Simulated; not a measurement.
## A constructed model of the (111) surface of fcc Ir, a layer of Re in place of the third plane (bottom of the slab: a bare face, its two planes held)

These are PBE (plane waves to 420 eV, PAW) values and carry that method's errors.

Model: 6-atom slab, 11.3 Å thick at the start with caps and adatoms (thin: gaps and levels are the slab's own), 16x16x1 mesh, Fermi-Dirac 0.1 eV, dipole correction, 2 atoms held, the rest relaxed; symmetry of the start imposed; no spin, no spin-orbit, no U. In PBE it lies 0.26 eV a 1x1 cell over the lowest computed structure of the same composition (a layer of Re in place of the second plane).

```
Property                                               Value
-----------------------------  -----------------------------
work function of the top face                        5.61 eV
energy released by relaxation                       0.072 eV
cost                           very roughly 2.1 core-minutes
```
